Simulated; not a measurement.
# Amorphous Sr18Ti18O54

A CHGNet melt-quench gave the starting glass, which DFT then relaxed. O atoms were pushed apart under 1.9 Å during the dynamics, to hinder bonds among them. The hot cell started wider than the set density and was brought back towards it in steps. It is the lowest in DFT energy of 4 quenches. It is a model cell: composition and starting density were chosen by hand, and all elements were melted together. No dispersion term was used. It was annealed in between by ab initio MD, 81 steps of 2.0 fs from 1485 K.

Methods: PBE, scalar-relativistic without spin-orbit coupling; r2SCAN, scalar-relativistic without spin-orbit coupling; HSE06, scalar-relativistic without spin-orbit coupling. Geometry, pressure, stress and energy are those of the PBE run. Its sampling: a 2×2×2 Γ-centred mesh; Fermi-Dirac width 0.02 eV; no spin polarisation. Other functionals are single points at the zone centre (r2SCAN at 500 eV; exact exchange cut at the cell's faces), free to take moments where seeds were set. At PBE the levels at both edges of the gap are localised (band-tail or defect states), and the nearest spread-out levels lie 3.4 eV apart at the zone centre.

The number of atoms in the cell comes out as 90 and the density (volume relaxed, without dispersion) comes out as 4.06 g/cm^3. The volume per atom is 15.02 Å³, the pressure on a 2×2×2 Γ-centred mesh comes out as 0.5 kbar and the largest force and stress component on that mesh (the relaxation ran on the zone centre alone) comes out as 0.03 eV/Å and 1.8 GPa. The energy relative to tetragonal SrTiO3 (lowest mix at this level among the phases computed, not always the ambient ones) comes out as 0.130 eV/atom and the gap between localised states on a 2×2×2 Γ-centred mesh (PBE) is 2.61 eV. The gap between localised states at the zone centre (PBE) comes out as 2.62 eV, the gap between localised states at the zone centre (r2SCAN) is 2.88 eV and the gap between localised states at the zone centre (HSE06) comes out as 4.11 eV.

Bonds are counted up to Sr-Sr 4.18 Å, Sr-Ti 3.65 Å, Sr-O 3.06 Å, Ti-Ti 3.12 Å, Ti-O 2.58 Å, O-O 1.58 Å. Two cations that share two anions don't count as bonded, nor two that share one unless they lie closer than Sr-Sr 4.07 Å, Sr-Ti 3.55 Å, Ti-Ti 3.04 Å.

- Mean coordination of Sr by anions = 6.11 (5 with 5, 7 with 6, 5 with 7, 1 with 8); 37 close contacts or bonds to cations besides
- Mean coordination of Ti by anions = 5.22 (3 with 4, 8 with 5, 7 with 6); 11 close contacts or bonds to cations besides
- Mean coordination of O = 3.78 (16 with 3, 34 with 4, 4 with 5)
- Mean Sr-O bond = 2.584 Å (spread 0.151 Å, 110 counted)
- Mean Ti-O bond = 1.972 Å (spread 0.181 Å, 94 counted)

Its density started from a set value of 4.38 g/cm³. The simulated quench (nominally 99 K/ps over its main leg) is rapid and tends to freeze in more defects than a deposited or slowly cooled glass has. A cell of this size samples the disorder only roughly. The volume was free in the relaxation, at fixed shape. Stress components on the final sampling reach 1.8 GPa.
